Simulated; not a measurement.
Base system: LiNbO$_{2}$ (space group P6_3/mmc, No. 194; a = 2.892 Å, c = 10.393 Å).

The change: an isotropic linear strain of +1.16 %; the atoms relax in the strained cell.

Levels (PAW): PBEsol (420 eV, no spin-orbit coupling); r2SCAN (500 eV, no SOC).

The geometry is relaxed with PBEsol.

| Item | Value |
|---|---|
| PBEsol gap character | direct at Γ |
| PBEsol pressure | -5.58 GPa |
| PBEsol lowest conduction level above the VBM at special points | Γ 1.61 eV; A 1.65 eV; K 1.90 eV; H 1.91 eV |

Problem. What does r2SCAN give at this geometry for the gap character, pressure and lowest conduction level above the VBM at special points?

Solution. The gap character is still direct at Γ; the pressure goes up by 2.71 GPa (-5.58 GPa → -2.87 GPa); the lowest conduction level above the VBM at special points changes from Γ 1.61 eV; A 1.65 eV; K 1.90 eV; H 1.91 eV to Γ 1.81 eV; A 1.85 eV; K 2.07 eV; H 2.07 eV.

Single points use the geometry relaxed with PBEsol. Their cutoffs differ, which shifts pressures a little. Semilocal Kohn–Sham gaps tend to fall short of experiment. Stability against distortions was not tested.
